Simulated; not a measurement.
## How far PBE and PBEsol part for CaO

Take CaO in the rock salt structure (space group Fm-3m, No. 225; a = 4.831 Å) as the base.

(Cell as relaxed with PBE.)

Levels (PAW): PBE (420 eV, no SOC); PBEsol (420 eV, scalar-relativistic without spin-orbit coupling).

Each level relaxes its own structure.

```json
[
 {"quantity": "volume per atom", "PBE": "14.09 Å³", "PBEsol": "13.54 Å³"},
 {"quantity": "lattice parameter a", "PBE": "4.831 Å", "PBEsol": "4.767 Å"},
 {"quantity": "band gap", "PBE": "3.66 eV", "PBEsol": "3.54 eV"},
 {"quantity": "gap character", "PBE": "indirect, Γ → X", "PBEsol": "indirect, Γ → X"},
 {"quantity": "electron mass", "PBE": "1.4 mₑ along k, 0.44 mₑ across", "PBEsol": "1.4 mₑ along k, 0.42 mₑ across"},
 {"quantity": "hole mass (degenerate bands, along [100])", "PBE": "0.35, 2.9, 2.9 mₑ", "PBEsol": "0.34, 2.8, 2.8 mₑ"}
]
```

PBE's volume per atom lies 0.55 Å³ above PBEsol's (4.1 %); PBE's lattice parameter a lies 0.064 Å above PBEsol's (1.3 %); PBE's band gap lies 0.113 eV above PBEsol's; the two agree on the gap character. Neither level is exact; PBEsol is the comparison here, not a measurement.

Masses are band curvatures over ±0.01 Å⁻¹ around the edge. Along k means along the line from Γ to the band edge. No phonon test of stability was made.
